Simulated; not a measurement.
Take WS₂ (space group P6_3/mmc, No. 194; a = 3.154 Å, c = 12.141 Å; layered, stacked along the Cartesian z axis) as the base. Axes: x lies along a and z along c of the hexagonal cell.

Structures relaxed with PBE-D3(BJ)/PAW, without spin-orbit coupling.

Base:

Simulated powder pattern, Co Kα, λ = 1.79026 Å (kinematic, ideal powder, no thermal factors, no anomalous dispersion; the 14 strongest lines at most, above 2 %, up to 2θ = 90°):

```csv
2θ (°),I/Imax (%),hkl
16.96,100,(002)
34.30,8.0,(004)
38.26,21,(100)
39.25,36,(101)
42.12,17,(102)
46.58,64,(103)
52.51,7.2,(006)
59.11,29,(105)
66.81,5.4,(106)
69.16,15,(110)
71.81,15,(112)
75.37,5.7,(107)
79.53,5.8,(114)
87.53,12,(203)
```

It is then changed as follows: a pure shear with ε_xz = ε_zx = 0.0200; the atoms relax in the strained cell.

After the change:

Simulated powder pattern, Co Kα, λ = 1.79026 Å (kinematic, ideal powder, no thermal factors, no anomalous dispersion; the 14 strongest lines at most, above 2 %, up to 2θ = 90°):

```json
[
 {"2θ (°)": "16.97", "d (Å)": "6.067", "I/Imax (%)": "100", "hkl": "(002)"},
 {"2θ (°)": "34.33", "d (Å)": "3.033", "I/Imax (%)": "8.0", "hkl": "(004)"},
 {"2θ (°)": "38.26", "d (Å)": "2.732", "I/Imax (%)": "7.7", "hkl": "(010)"},
 {"2θ (°)": "38.28", "d (Å)": "2.730", "I/Imax (%)": "13", "hkl": "(100)"},
 {"2θ (°)": "38.97", "d (Å)": "2.684", "I/Imax (%)": "12", "hkl": "(101)"},
 {"2θ (°)": "39.25", "d (Å)": "2.665", "I/Imax (%)": "11", "hkl": "(011)"},
 {"2θ (°)": "39.57", "d (Å)": "2.644", "I/Imax (%)": "13", "hkl": "(1 0 -1)"},
 {"2θ (°)": "45.80", "d (Å)": "2.300", "I/Imax (%)": "22", "hkl": "(103)"},
 {"2θ (°)": "46.59", "d (Å)": "2.264", "I/Imax (%)": "21", "hkl": "(013)"},
 {"2θ (°)": "47.39", "d (Å)": "2.227", "I/Imax (%)": "22", "hkl": "(1 0 -3)"},
 {"2θ (°)": "58.02", "d (Å)": "1.846", "I/Imax (%)": "11", "hkl": "(105)"},
 {"2θ (°)": "59.13", "d (Å)": "1.814", "I/Imax (%)": "9.4", "hkl": "(015)"},
 {"2θ (°)": "60.25", "d (Å)": "1.783", "I/Imax (%)": "9.0", "hkl": "(1 0 -5)"},
 {"2θ (°)": "69.18", "d (Å)": "1.577", "I/Imax (%)": "10", "hkl": "(110)"}
]
```

The indices refer to the base's conventional cell; one index is shown for lines that coincide. The space group is now C2/c (No. 15).

Whether these cells are dynamically stable was not tested.
